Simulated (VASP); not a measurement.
# Ge: energy against strain

Ge (diamond, Fd-3m, 23.747 Å³/atom at zero strain, a cell somewhat smaller than PBE's own minimum, so that the energy still falls at first on stretching; cube axes along x, y and z) under a strain ε along a cube axis (axis z), the other axes held. PBE in VASP (plane waves, PAW), 480 eV, 10×10×10 Γ-centred mesh, Methfessel-Paxton smearing 0.10 eV; ions are relaxed within the symmetry of each cell.

Here s stands for strain and y for E less E0.

```csv
strain (%),E less E0 (meV/atom)
-1.50,2.59
-1.00,1.33
-0.50,0.46
0.00,0.00
0.50,-0.09
1.00,0.20
1.50,0.87
3.00,?
```

**Question.** Fit y against s with a parabola, and predict the withheld value at s = 3.00.

**Answer.** Least squares gives y = -0.005 - 0.5693·s + 0.7710·s². Residuals (row less fit): 0.006, -0.005, -0.012, 0.005, 0.007, 0.003, -0.006; standard error 0.009 (degrees of freedom: 4). Twice the quadratic coefficient over the volume, 2 × 0.7710 meV × 10⁴ × 0.1602 / 23.747 Å³, is the elastic constant C11 = 104 ± 0.5 GPa. At the withheld row, y = -0.005 - 0.5693 × 3.0 + 0.7710 × 3.0² = 5.226 meV/atom. The calculation gives 5.15 meV/atom, 0.076 meV/atom below the prediction (1.5 % of the range of y with the withheld value included). The row lies outside the fitted rows, so this is an extrapolation. From the scatter of the fitted rows alone, a prediction at this place has a standard error of 0.035 meV/atom, so the miss is 2.2 times that.

One order more, fitted to all 13 runs of the series, follows each within 0.02, so the series is smooth to about that level. At 2.2 standard errors, the miss may come partly from the next term and partly from the scatter of the fitted rows, which the extrapolation magnifies. This level leaves no gap over 0.05 eV at strain -0.50, 0.00, 0.50, 1.00, 1.50, 3.00, where the mesh may be coarse. Rows are the converged runs of the series near zero and its far end; series whose fitted rows scatter by over a few per cent of the range, as at a crossing or softening among them, aren't shown in this form. Most that stay on the fit to the last digits aren't either.
